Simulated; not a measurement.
For antifluorite Rb₂S, PBEsol (plane waves, PAW) gives:

- equilibrium lattice constant a: 7.673 Å
- bulk modulus B0: 17.6 GPa
- cohesive energy: 2.72 eV/atom
- band gap at the measured cell: 2.02 eV

### Question
What does PBE0 (plane waves, PAW) give for the same quantities?

### Answer

- lattice constant a: 7.777 Å (grows by 1.4 %)
- bulk modulus: 17.0 GPa (shrinks by 3.4 %)
- cohesive energy: 2.55 eV/atom (falls by 0.17 eV/atom)
- band gap at the measured cell: 3.73 eV (increases by 1.71 eV)

Changes are worked out from the printed values.

Unless a cell is named, each level is at its own relaxed cell (PBEsol 37.65, PBE0 39.20 Å³/atom).

Spin–orbit coupling is included only where a level's name says +SOC; with heavier elements it mostly lowers gaps and can invert bands. Density-functional gaps are differences of (generalised) Kohn–Sham levels.

The program's density-functional and Hartree–Fock values are scalar-relativistic unless marked +SOC, with PAW data made under PBE.
